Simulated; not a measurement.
Converging the k-point mesh at a smearing width of 0.3 eV: MoSi₂ (I4mm, 3 atoms in the cell)

```xyz
3
Lattice="-1.5970 1.5970 3.9054 1.5970 -1.5970 3.9054 1.5970 1.5970 -3.9054" Properties=species:S:1:pos:R:3 pbc="T T T"
Si     0.0000     0.0000     5.2441
Si     0.0000     0.0000     2.6166
Mo     0.0000     0.0000     0.0000
```

Computed with PBE (plane waves, PAW).

Base settings: basis.ecutwfc = 420 eV; kpoints.mp_grid.grid = 14 14 14; hamiltonian.xc = pbe; hamiltonian.pseudopotentials = {kind: paw} (the program's default PAW files); scf.occupations.method = gaussian; scf.occupations.width = 0.1 eV.

In this ladder: scf.occupations.width = 0.3 eV.

Only quantities that move along the ladder and can be compared are tabulated.

The count of work is k-points × plane waves × bands × iterations; it is no time. 

The starting cell has typed, rounded lattice constants, without a prior relaxation at this level. Its lattice was rescaled by up to half a per cent. One atom was moved a little off its site on purpose. Spin polarisation is off. In the base run, with a pressure of about 5 GPa the cell is away from its equilibrium volume at this level.

Steps (kpoints.mp_grid.grid): 5 5 5; 6 6 6; 7 7 7; 9 9 9; 11 11 11; 13 13 13; 16 16 16; 19 19 19; 28 28 28; 34 34 34.

**Question.** What is the coarsest kpoints.mp_grid.grid that holds the forces within 0.01 eV/Å of the last step, with all finer ones?

**Answer.** 9 9 9, at 0.026 of the last step's count of work; the step before is off by 0.012 eV/Å.

**Question.** What is the coarsest kpoints.mp_grid.grid that holds the free energy within 2 meV/atom of the last step, with all finer ones?

**Answer.** 6 6 6, at 0.011 of the last step's count of work; the step before is off by 2.6 meV/atom.

```csv
kpoints.mp_grid.grid,free energy less the last step's (meV/atom),largest difference of a force vector from the last step's (eV/Å),count of work / last
5 5 5,2.58,0.029,0.0063
6 6 6,-1.64,0.009,0.011
7 7 7,-0.44,0.012,0.014
9 9 9,0.13,0.004,0.026
11 11 11,0.04,0.000,0.044
13 13 13,0.03,0.001,0.069
16 16 16,-0.01,0.000,0.12
19 19 19,0.00,0.000,0.19
28 28 28,0.00,0.000,0.58
34 34 34,0.00,0.000,1.0
```

Keys are those of the program.
